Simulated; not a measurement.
## GaSe with two functionals, pressure 2.1 GPa

Consider GaSe in the beta-GaS type structure (space group P6_3/mmc, No. 194; a = 3.769 Å, c = 15.964 Å; layered, stacked along the Cartesian z axis).

(Cell as relaxed with PBE-D3(BJ).)

Levels (PAW, earlier PAW set): PBE-D3(BJ) (420 eV, spin-orbit coupling left out); r2SCAN+rVV10 (500 eV, spin-orbit coupling left out).

Each level relaxes its own structure.

```csv
base,PBE-D3(BJ),r2SCAN+rVV10
volume per atom,24.55 Å³,24.57 Å³
lattice parameter a,3.769 Å,3.753 Å
band gap,0.87 eV,1.47 eV
```

Perturbation: cell and atoms relaxed at a pressure of 2.1 GPa.

```tsv
quantity	PBE-D3(BJ)	r2SCAN+rVV10
shortest interatomic distance	2.420 Å	___
valley order (the lowest conduction-band minima on the path, energy above the VBM, named in the base's zone)	M (1/2, 0, 0) 0.82 eV; Γ 0.93 eV; K (1/3, 1/3, 0) 1.09 eV	___
shift of the gap caused by the change	-0.04 eV	___
```

Question: Given the PBE-D3(BJ) results, estimate those of r2SCAN+rVV10.

Answer: 
- shortest interatomic distance, r2SCAN+rVV10: 2.411 Å
- valley order (the lowest conduction-band minima on the path, energy above the VBM, named in the base's zone), r2SCAN+rVV10: M (1/2, 0, 0) 1.27 eV; K (1/3, 1/3, 0) 1.35 eV; Γ 1.51 eV
- shift of the gap caused by the change, r2SCAN+rVV10: -0.21 eV

PBE-D3(BJ)'s shortest interatomic distance lies 0.009 Å above r2SCAN+rVV10's (0.4 %); they order the valleys differently; PBE-D3(BJ)'s shift of the gap caused by the change lies 0.163 eV above r2SCAN+rVV10's. Neither level is exact; r2SCAN+rVV10 is the comparison here, not a measurement.

Load acts through the strain it causes; cell and atoms are relaxed under it. Stability against distortions was not tested.
